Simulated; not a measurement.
## By hand: formation energy of LiCr2O4 (spinel, Fd-3m) from the elements

Consider the formation energy of LiCr2O4 (spinel, Fd-3m) from the elements. Reaction: 2 Cr (bcc) + Li (bcc) + 2 O2 (gas) → LiCr2O4 (spinel). A negative value means that the right-hand side lies lower. The value is per atom of the solid.

LiCr2O4 (spinel, Fd-3m), 14 atoms in the cell; this is a structure built by hand that this text hasn't matched to a measured one; metallic (partly filled levels) with PBE; spin state with PBE: parallel moments, net moment 10.0 μB a cell. Conventional cell: a = b = c = 8.2599 Å, α = β = γ = 90.00°.

Cr (bcc, Im-3m), 2 atoms in the cell; spin state with PBE: moments up on 1 and down on 1 atoms, net moment 0.0 μB a cell.

Setting: static, neutral cells (PAW) whose structures rest at the PBE level. The program runs with its default PAW set. Other levels take these structures. The lattices are those relaxed with PBE, so at other levels the solids can be strained, which adds to the spread. A dispersion term (D3(BJ), or D4 for r2SCAN) was computed beside these levels and is taken off wherever the name lacks it. No Hubbard U is applied. Spin states are those reached from the starting moments, not proven ground states. Where moments are parallel, another order may lie lower.

Total energies of the cells in eV, at zero smearing width. They compare only within one column; the weights balance every element.

| cell | atoms | weight | r2SCAN | PBE+D3(BJ) |
|---|---|---|---|---|
| LiCr2O4 (spinel) | 14 | +1 | -18501.43948 | -18471.09853 |
| Cr (bcc) | 2 | −2 | -6765.33370 | -6756.46959 |
| Li (bcc) | 1 | −2 | -205.13307 | -204.85535 |
| O2 (gas) | 2 | −4 | -1131.96020 | -1129.94420 |

r2SCAN: (-18501.43948) − 2 × (-6765.33370) − 2 × (-205.13307) − 4 × (-1131.96020) = -32.665 eV; dividing by 14 atoms gives -2.33 eV/atom.

PBE+D3(BJ): (-18471.09853) − 2 × (-6756.46959) − 2 × (-204.85535) − 4 × (-1129.94420) = -28.672 eV; dividing by 14 atoms gives -2.05 eV/atom.

What follows from the r2SCAN value: A formula unit of LiCr2O4 has 7 atoms, so it forms with -2.3332 × 7 = -16.332 eV, or -1575.8 kJ/mol at 96.485 kJ/mol per eV.
